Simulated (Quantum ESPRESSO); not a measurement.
Short convergence ladders for KNbO3 (P4mm, 5 atoms in the cell)

```xyz
5
Lattice="4.0330 0.0000 0.0000 0.0000 4.0330 0.0000 0.0000 0.0000 4.1308" Properties=species:S:1:pos:R:3 pbc="T T T"
K      2.0165     2.0165     2.1152
Nb     0.0000     0.0000     0.0616
O      2.0165     0.0000     4.0240
O      0.0000     2.0165     4.0240
O      0.0000     0.0000     1.9483
```

Base method: PBE, GBRV 1.5 ultrasoft (PBE) pseudopotentials (plane waves; Quantum ESPRESSO 7.5).

Base settings: ecutwfc = 40 Ry; ecutrho = 320 Ry; occupations = smearing; smearing = fd; degauss = 0.000734986 Ry; potentials = {K: k_pbe_v1.4.uspp.F.UPF, Nb: nb_pbe_v1.uspp.F.UPF, O: o_pbe_v1.2.uspp.F.UPF}; K_POINTS = automatic 2 2 2 0 0 0; conv_thr = 1e-09 Ry.

The count of work is k-points × plane waves × bands × iterations; it is no time. Core times come from one kind of shared machine, to one figure; runs under 30 s give none.

**The plane-wave cutoff**

Moved along: ecutrho.

The second cell is the first with its lattice scaled by 0.98.

The mesh stays at the base's, so the ladder's end is converged at best in this setting alone.

Only quantities that move along the ladder and can be compared are tabulated; the gap is left out on so coarse a mesh.

| ecutwfc | free energy less the last step's (meV/atom) | energy of the compressed cell less the first (meV/atom) | pressure (GPa) | largest difference of a force vector from the last step's (eV/Å) | count of work / last | core time / last (rough) |
|---|---|---|---|---|---|---|
| 14 Ry | 8897.86 | 184.54 | -241.95 | 1.708 | 0.044 | – |
| 18 Ry | 3205.63 | 55.87 | -115.52 | 0.507 | 0.071 | – |
| 22 Ry | 1189.31 | 32.02 | -54.93 | 0.206 | 0.11 | – |
| 28 Ry | 244.24 | 23.07 | -16.10 | 0.018 | 0.16 | – |
| 36 Ry | 35.22 | 18.91 | -3.42 | 0.008 | 0.22 | – |
| 40 Ry | 19.68 | 18.50 | -2.25 | 0.006 | 0.27 | 0.2 |
| 48 Ry | 10.67 | 18.10 | -1.88 | 0.003 | 0.33 | 0.3 |
| 60 Ry | 5.13 | 18.02 | -1.74 | 0.001 | 0.46 | 0.2 |
| 96 Ry | 0.00 | 17.93 | -1.70 | 0.000 | 1.0 | 1 |

Coarsest ecutwfc that holds the pressure within 0.2 GPa of the last step, with all finer ones: 48 Ry, at 0.33 of the last step's count of work and about 0.3 of the last step's time; the step before is off by 0.55 GPa.

Coarsest ecutwfc that holds the energy of the compressed cell less the first within 0.5 meV/atom of the last step, with all finer ones: 48 Ry, at 0.33 of the last step's count of work and about 0.3 of the last step's time; the step before is off by 0.58 meV/atom.

Coarsest ecutwfc that holds the forces within 0.02 eV/Å of the last step, with all finer ones: 28 Ry, at 0.16 of the last step's count of work; the step before is off by 0.21 eV/Å.

At the lowest cutoff the pressure lies 240 GPa under the last step's, the usual sign of Pulay stress in an incomplete plane-wave basis.

**The cutoff for other potential files**

Level: DFT, PBE, plane waves, PSlibrary PAW (PBE, semicore) pseudopotentials.

In this ladder: pseudopotentials = {K: K.pbe-spn-kjpaw_psl.1.0.0.UPF, Nb: Nb.pbe-spn-kjpaw_psl.1.0.0.UPF, O: O.pbe-n-kjpaw_psl.0.1.UPF}. Moved along: ecutrho.

The second cell is the first with its lattice scaled by 0.98.

The mesh stays at the base's, so the ladder's end is converged at best in this setting alone.

Only quantities that move along the ladder and can be compared are tabulated; the gap is left out on so coarse a mesh.

| ecutwfc | free energy less the last step's (meV/atom) | energy of the compressed cell less the first (meV/atom) | pressure (GPa) | largest difference of a force vector from the last step's (eV/Å) | count of work / last | core time / last (rough) |
|---|---|---|---|---|---|---|
| 25 Ry | 2151.75 | 15.88 | -100.95 | 0.161 | 0.10 | – |
| 30 Ry | 632.83 | -3.09 | -40.05 | 0.242 | 0.13 | – |
| 38 Ry | 78.72 | 19.26 | -6.62 | 0.022 | 0.19 | 0.2 |
| 47 Ry | 28.33 | 19.54 | -1.75 | 0.008 | 0.26 | 0.2 |
| 55 Ry | 20.07 | 19.54 | -1.87 | 0.003 | 0.33 | 0.3 |
| 66 Ry | 8.35 | 19.39 | -1.76 | 0.001 | 0.46 | 0.3 |
| 82 Ry | 2.56 | 19.42 | -1.43 | 0.000 | 0.64 | 0.7 |
| 110 Ry | 0.00 | 19.41 | -1.43 | 0.000 | 1.0 | 1 |

Coarsest ecutwfc that holds the energy of the compressed cell less the first within 0.2 meV/atom of the last step, with all finer ones: 38 Ry, at 0.19 of the last step's count of work and about 0.2 of the last step's time; the step before is off by 23 meV/atom.

Coarsest ecutwfc that holds the forces within 0.01 eV/Å of the last step, with all finer ones: 47 Ry, at 0.26 of the last step's count of work and about 0.2 of the last step's time; the step before is off by 0.022 eV/Å.

Coarsest ecutwfc that holds the free energy within 5 meV/atom: not settled: the last two steps still differ by 2.6 meV/atom, over half the tolerance, so the ladder does not show it.

At the lowest cutoff the pressure lies 99.5 GPa under the last step's, the usual sign of Pulay stress in an incomplete plane-wave basis.

On the base run: the starting cell comes from a database of computed structures (which also holds hypothetical and non-ambient phases and stackings), without a prior relaxation at this level. Its lattice was rescaled by up to half a per cent. One atom was moved a little off its site on purpose. In the base run, forces exceed 1 eV/Å. The mesh is very coarse (it stands for a supercell whose shortest vector is 8 Å): a converged loop gives no converged values here.
